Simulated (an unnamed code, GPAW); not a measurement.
An unnamed-code input for a self-consistent single point of Al3Sc (P1, 4 atoms in the cell) (DFT, PBE, plane waves, default PAW files):

Unnamed-code input:
```yaml
crystal:
  lattice:
    - [4.025790, 0.000000, 0.000000]
    - [0.000000, 4.025790, 0.000000]
    - [0.000000, 0.000000, 4.025790]
  atoms:
    - { symbol: Sc, position: [-0.006566, -0.002677, 0.006008] }
    - { symbol: Al, position: [0.002523, 0.498257, 0.500157] }
    - { symbol: Al, position: [0.502217, -0.006005, 0.489474] }
    - { symbol: Al, position: [0.501825, 0.510425, 0.004360] }
kpoints:
  mp_grid: { grid: [7, 7, 7] }
hamiltonian:
  xc: pbe
  pseudopotentials: { kind: paw }
scf:
  occupations: { method: fermi_dirac, width: 0.01 Ry }
output:
  forces: true
  eigenvalues: true
  stress: true
```

Task: Write the same calculation as an input for GPAW.

Result: This is the input that was run; spellings and numerical settings could be chosen otherwise.

```python
from ase import Atoms
from ase.units import GPa
from gpaw import GPAW

atoms = Atoms(['Sc', 'Al', 'Al', 'Al'],
              cell=[[4.025790, 0.000000, 0.000000],
                    [0.000000, 4.025790, 0.000000],
                    [0.000000, 0.000000, 4.025790]],
              scaled_positions=[[-0.006566, -0.002677, 0.006008],
                                [0.002523, 0.498257, 0.500157],
                                [0.502217, -0.006005, 0.489474],
                                [0.501825, 0.510425, 0.004360]],
              pbc=True)

calc = GPAW(mode={'name': 'pw', 'ecut': 800},
            xc='PBE',
            kpts=(7, 7, 7),
            occupations={'name': 'fermi-dirac', 'width': 0.136},
            nbands=-8,
            convergence={'forces': 0.001},
            symmetry={'symmorphic': False, 'tolerance': 0.0005},
            maxiter=100,
            txt='-')

atoms.calc = calc

energy = atoms.get_potential_energy()
print('Energy (eV):', round(energy, 6))
forces = atoms.get_forces()
print('Forces (eV/Ang):')
print(forces.round(5))
stress = atoms.get_stress()
print('Stress (GPa, Voigt):', (stress / GPa).round(4))
```

Basis, cutoffs, solver keys and any potentials are the target program's own. This input uses DFT PBE, plane waves, GPAW PAW datasets PBE (gpaw-data 1.0.1). The width in Ry is rounded to four decimals.

The starting cell has typed, rounded lattice constants, without a prior relaxation at this level. Its lattice was rescaled by a random factor within 2.5 % of one. For this run, on top of that: atoms moved at random.
